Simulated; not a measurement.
The reference is ZrS₂ in the CdI2 type structure (space group P-3m1, No. 164; a = 3.674 Å, c = 5.860 Å; layered, stacked along the Cartesian z axis).

The other end (x = 1) is TiS2 in the CdI2 type structure (space group P-3m1, No. 164; layered, stacked along the Cartesian z axis): 19.27 Å³/atom, gap 0.13 eV.

Level of theory: r2SCAN+rVV10 (plane waves to 500 eV, PAW, scalar-relativistic without spin-orbit coupling).

Base values:

```
Item                             Result
-----------------------------  --------
Band gap                        1.17 eV
Shortest interatomic distance  256.5 pm
```

It is then changed as follows: Ti replaces 75.0 % of the Zr, ordered in a cell of 12 atoms (starting symmetry P2/m) and fully relaxed.

Starting cell:

```xyz
12
Lattice="-3.5247 0.0000 0.0000 0.0000 -6.1050 0.0000 0.0000 0.0000 11.2435" Properties=species:S:1:pos:R:3 pbc="T T T"
Ti     0.0000     0.0000     0.0000
Ti     0.0000     0.0000     5.6218
Zr    -1.7624    -3.0525     0.0000
Ti    -1.7624    -3.0525     5.6218
S     -3.5247    -4.0700     1.3838
S     -3.5247    -4.0700     7.0056
S     -1.7624    -1.0175     1.3838
S     -1.7624    -1.0175     7.0056
S     -1.7624    -5.0875     4.2380
S     -1.7624    -5.0875     9.8597
S      0.0000    -2.0350     4.2380
S      0.0000    -2.0350     9.8597
```

**Question.** How does this affect the mixing energy, band gap and shortest interatomic distance?

**Answer.** The mixing energy amounts to +0.02 eV/atom (to 0.01 eV only: unlike meshes or grids); the band gap decreases by 0.81 eV to 0.36 eV; the shortest interatomic distance drops by 13.87 pm to 242.7 pm.

These are small ordered cells, not random alloys; other orderings at the same x differ. Whether these cells are dynamically stable was not tested. The final runs are not spin-polarised. A zero or small gap of TiS2 can be the functional's error rather than a property of the material.

The program is a quantum-chemistry and plane-wave code.
